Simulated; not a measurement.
**TaN (model structure, started from the NbAs type, I4₁md, No. 109, 4 atoms in the cell): properties by level of theory**

```csv
level (code),equilibrium lattice constant a (Å),lattice parameter c (Å),cohesive energy (eV/atom),band gap (eV)
LDA,2.870,10.136,9.22,0.55
PBEsol,2.888,10.195,8.50,0.55
PBE-D3(BJ),2.896,10.210,8.27,0.59
r²SCAN,2.902,10.239,7.67,0.75
```

Computed values are for a static lattice. Levels without +SOC have no spin–orbit coupling; where heavier elements are present it shifts gaps, mostly down, and can invert bands.  Each level is taken at its own relaxed cell. Cutoffs differ between the levels. The program's density-functional and Hartree–Fock values are scalar-relativistic unless marked +SOC, with PAW data made under PBE.

The program's density-functional and Hartree–Fock values are scalar-relativistic unless marked +SOC, with PAW data made under PBE.

Cohesive energies are taken against free atoms. The Ta atom has five unpaired electrons under LDA and PBEsol, but three under PBE, as in the real atom's ground state, so part of the difference between these levels comes from the atom.

A model structure was made by putting elements into a prototype or built by hand; it is no filed structure, need not be a known phase, and can be a saddle point held by its symmetry.

The program is a quantum-chemistry and plane-wave code.
